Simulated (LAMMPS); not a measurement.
MD from the melt across the composition of Cu (fcc) with a share x of Cu sites Ni; each row has its own temperature.

Level of theory: classical MD, pair style eam/alloy, file CuNi.eam.alloy, run in LAMMPS.

```tsv
x	volume	state	enthalpy	self-diffusion coefficient of Cu (not corrected for cell size)	viscosity	T (K)
0.1	13.944 ± 0.002 Å³/atom	liquid	-2.9279 ± 0.0004 eV/atom	(7.73 ± 0.07) × 10^-5 cm²/s	2.5 ± 0.2 mPa s	1950
0.25	13.834 ± 0.001 Å³/atom	liquid	-3.0246 ± 0.0002 eV/atom	(7.6 ± 0.1) × 10^-5 cm²/s	-	2030
0.5	13.6748 ± 0.0009 Å³/atom	liquid	-3.1965 ± 0.0002 eV/atom	(7.8 ± 0.3) × 10^-5 cm²/s	-	2160
0.75	13.509 ± 0.002 Å³/atom	liquid	-3.3803 ± 0.0005 eV/atom	(8.4 ± 0.2) × 10^-5 cm²/s	2.0 ± 0.1 mPa s	2290
0.9	13.374 ± 0.002 Å³/atom	liquid	-3.4974 ± 0.0004 eV/atom	(9.6 ± 0.2) × 10^-5 cm²/s	-	2370
```

Caution: a run this short can hold a crystal over, or a liquid under, the potential's own melting point, which these runs don't give.

States go by the mean squared displacement: a species diffuses where it passes 1.5 Å², still rises and gives D over 1e-6 cm²/s; a crystal has left its structure where atoms lie 0.35 Å off their sites on average or a cubic box changes its shape by 3 %, or the axial ratios of another lie 8 % off the starting cell's, which the potential's own relaxation can also do.

Errors of D are the spread over four groups of atoms in one short run; a floor of about 5 %, a picked value, is safer.

Uncertainties are statistical and leave out the potential's own error.
